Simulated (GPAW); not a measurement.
A self-consistent single point of PtSe₂ (P-3m1, 3 atoms in the cell) with GPAW.

Level of theory: PBE, GPAW PAW datasets PBE (gpaw-data 1.0.1) (plane waves; GPAW).

```xyz
3
Lattice="3.6422 0.0000 0.0000 -1.8211 3.1543 0.0000 0.0000 0.0000 5.7025" Properties=species:S:1:pos:R:3 pbc="T T T"
Pt     0.0000     0.0000     0.0000
Se     1.8211     1.0514     4.4172
Se     0.0000     2.1028     1.2853
```

Reference input (self-consistent single point, DFT PBE, plane waves, GPAW PAW datasets PBE (gpaw-data 1.0.1)): mode = pw; ecut = 550 eV; xc = PBE; kpts = 7 7 4; mesh shift (steps) = 0.5 0.5 0.5; occupations.name = methfessel-paxton; occupations.width = 0.01 eV; occupations.order = 0; nbands = -4; convergence.density = 1e-05 e/electron; convergence.energy = 1e-05 eV/electron; convergence.bands = -2. This run's input differs from it in these lines:

```diff
@@ -14,3 +14,3 @@
 
-calc = GPAW(mode=PW(550),
+calc = GPAW(mode=PW(220),
             xc='PBE',
```

The program printed (abridged):

```
     iter     time        total  log10-change:
                         energy   eigst   dens
iter:   1 --:--:--   -14.327739   +0.23
iter:   2 --:--:--   -14.027391   -1.13  -1.27
iter:   3 --:--:--   -13.473020   -1.32  -1.30
iter:   4 --:--:--   -13.445709   -2.76  -1.43
iter:   5 --:--:--   -13.410963   -2.03  -1.50
iter:   6 --:--:--   -13.412215   -2.55  -1.92
iter:   7 --:--:--   -13.375844   -2.63  -2.01
iter:   8 --:--:--   -13.369392   -3.21  -2.35
iter:   9 --:--:--   -13.367986   -3.71  -2.85
iter:  10 --:--:--   -13.367925   -4.42  -3.02
iter:  11 --:--:--   -13.367885c  -4.93  -3.31
iter:  12 --:--:--   -13.367884c  -6.43  -3.65
iter:  13 --:--:--   -13.367883c  -5.51  -3.68
iter:  14 --:--:--   -13.367875c  -6.14  -3.75
iter:  15 --:--:--   -13.367875c  -6.51  -4.16
iter:  16 --:--:--   -13.367874c  -7.14  -4.23
iter:  17 --:--:--   -13.367874c  -7.32  -4.41
iter:  18 --:--:--   -13.367874c  -8.95c -4.48
iter:  19 --:--:--   -13.367874c  -8.03c -4.50
iter:  20 --:--:--   -13.367874c  -7.48c -4.55
iter:  21 --:--:--   -13.367874c  -7.75c -4.71
iter:  22 --:--:--   -13.367874c  -8.95c -5.09c
Converged after 22 iterations.

Dipole moment: (0.000000, -0.000000, 0.000000) |e|*Ang

Energy contributions relative to reference atoms: (reference = -632582.427029)

Kinetic:        +26.967479
Potential:      -27.357540
External:        +0.000000
XC:             -13.743455
Entropy (-ST):   -0.000000
Local:           +0.765642
SIC:             +0.000000
--------------------------
Free energy:    -13.367874
Extrapolated:   -13.367874

Showing only first 2 kpts
 Kpt  Band  Eigenvalues  Occupancy
  0    12      6.34418    2.00000
  0    13      6.64323    2.00000
  0    14      9.25027    0.00000
  0    15      9.74548    0.00000

  1    12      6.41421    2.00000
  1    13      6.93705    2.00000
  1    14      9.10053    0.00000
  1    15      9.58057    0.00000

Fermi level: 7.63680

Gap: 0.696 eV
Transition (v -> c):
   [... lines left out ...]
Direct gap: 1.136 eV
Transition at: (s=0, k=8, n=13, [0.21, -0.21, 0.12])
Energy (eV): -13.367874

Forces in eV/Ang:
  0 Pt    0.00000    0.00000    0.00000
  1 Se    0.00000    0.00000   -1.05915
  2 Se    0.00000   -0.00000    1.05915

Stress tensor:
    -0.054304     0.000000     0.000000
    -0.000000    -0.054304     0.000000
     0.000000     0.000000    -0.028104
Stress (GPa, Voigt): [-8.7005 -8.7005 -4.5028  0.      0.      0.    ]
```

The run converged in 22 iterations. GPAW prints stress with tension positive. Against the reference run the free energy rises by 346 meV/atom, the pressure goes from 10.29 to 7.30 GPa, the largest force goes from 1.028 to 1.059 eV/Å and the gap on the mesh goes from 0.652 to 0.696 eV. These shifts are basis-set errors of the low cutoff, not changes in the material. The half-shifted mesh holds neither Γ nor A, so its gap is only an upper bound on the true one and doesn't show that bulk PtSe₂, known as a semimetal, is a semiconductor.

The starting cell comes from a database of computed structures (which also holds hypothetical and non-ambient phases and stackings), without a prior relaxation at this level. Its lattice was rescaled by a random factor within 2.5 % of one. Spin-orbit coupling is off. Forces in this geometry exceed 1 eV/Å.
